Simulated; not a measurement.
For WB (Cmcm, No. 63, 4 atoms in the cell; start mp-1008487), LDA (plane waves, PAW) gives:

```
Item                   Result
---------------  ------------
bulk modulus          374 GPa
cohesive energy  9.08 eV/atom
```

**Question.** What does r²SCAN (PAW) give for the same quantities?

**Answer.** 
- bulk modulus: 360 GPa (drops by 3.7 %)
- cohesive energy: 7.44 eV/atom (falls by 1.64 eV/atom)

Changes are worked out from the printed values.

Unless a cell is named, each level is at its own relaxed cell (LDA 10.09, r²SCAN 10.35 Å³/atom).

Levels without +SOC leave out spin–orbit coupling, which shifts energies and cells of such heavy elements.

Caveats: the bulk modulus is −V dP/dV from two relaxed cells at ±2 % in volume (LDA, r²SCAN); the relaxation could not lower the start's symmetry, so the cell can be a saddle point above a distorted one (LDA, r²SCAN). The program's density-functional and Hartree–Fock values are scalar-relativistic unless marked +SOC, with PAW data made under PBE.

A start named mp-… is a Materials Project structure, which need not be a measured phase.
